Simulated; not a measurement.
Take WSe$_{2}$ in the 2H-MoS2 type structure (space group P6_3/mmc, No. 194; a = 3.2305 Å, c = 12.4113 Å; layered, stacked along the Cartesian z axis) as the base.

The change: the layers are restacked (two layers a cell, second shifted by (a₁+a₂)/3, start P-6m2; shifts [u, v] are in units of the layer's in-plane vectors (at 120° in hexagonal layers), while a₁, a₂ are such vectors taken at 60°) and relaxed.

Levels (PAW): PBEsol-D3(BJ) (420 eV, no SOC); r2SCAN (500 eV, spin-orbit coupling left out).

The geometry is relaxed with PBEsol-D3(BJ).

| Property | Value |
|---|---|
| PBEsol-D3(BJ) smallest direct gap | 1.66 eV |
| PBEsol-D3(BJ) width of the top valence band | 1.63 eV |
| PBEsol-D3(BJ) band gap | 0.71 eV |
| PBEsol-D3(BJ) gap character | indirect, Γ → K–Γ (41 % along) |

**Question.** Predict the smallest direct gap, width of the top valence band, band gap and gap character from r2SCAN.

**Answer.** The smallest direct gap increases by 0.13 eV (1.66 eV → 1.79 eV); the width of the top valence band goes up by 0.10 eV to 1.73 eV; the band gap rises by 0.15 eV to 0.86 eV; the gap character (in this cell's own zone, which can be folded) stays indirect, Γ → K–Γ (41 % along).

Single points use the geometry relaxed with PBEsol-D3(BJ). With W present, leaving out spin-orbit coupling can change the band edges. Stability against distortions was not tested. No dispersion term is included in some or all runs, though the crystal is layered or molecular. Labels are those of the standard path for the cell's own space group.
